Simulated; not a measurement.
## How the band gap of CaO (model structure, Fm-3m, No. 225, 2 atoms in the cell) moves with the method

No measured value is used here.

```
level (code)                   value (eV)  cell (Å³/atom)
------------------------  ---------------  --------------
LDA              3.45 (indirect)           13.04
PBE              3.66 (indirect)           14.09
PBEsol           3.54 (indirect)           13.54
PBE-D3(BJ)       3.65 (indirect)           13.68
r²SCAN           4.20 (indirect)           13.78
r²SCAN+rVV10     4.16 (indirect)           13.65
HSE06            5.31 (indirect)           13.54
G0W0@PBEsol      6.19 (indirect)           13.55
G0W0@PBEsol+SOC             6.17           13.55
```

Computed values are for a static lattice.  G0W0@PBEsol+SOC: spin–orbit coupling enters as the shift of the gap found with a semilocal functional. Values are at the level's own relaxed cell; HSE06 at the PBEsol cell; G0W0@PBEsol at the PBEsol cell; G0W0@PBEsol+SOC at the PBEsol cell. Cutoffs and k meshes differ between the levels. The program's density-functional and Hartree–Fock values are scalar-relativistic unless marked +SOC, with PAW data made under PBE.

A model structure was made by putting elements into a prototype or built by hand; here it ended with the formula and space group of a phase in our tables.

The program is a first-principles code.
